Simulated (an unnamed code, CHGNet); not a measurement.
**Ba2N (R-3m, No. 166, 3 atoms in the cell; start mp-1892): c axis length by level of theory**

No measured value is used here.

Task: Put these levels in order of the c axis length that they give for Ba2N (R-3m, No. 166, 3 atoms in the cell; start mp-1892), smallest first: CHGNet-r²SCAN, LDA (unnamed code), PBEsol (unnamed code).

Result: LDA (22.179 Å), PBEsol (22.461 Å), CHGNet-r²SCAN (25.065 Å)

LDA, CHGNet-r²SCAN, PBEsol: the relaxation could not lower the start's symmetry, so the cell can be a saddle point above a distorted one. The unnamed code's density-functional and Hartree–Fock values are scalar-relativistic unless marked +SOC, with PAW data made under PBE.

Machine-learned potentials (CHGNet-r²SCAN) are trained on DFT data: a solid inside that data is no test of them.

A start named mp-… is a Materials Project structure, which need not be a measured phase.
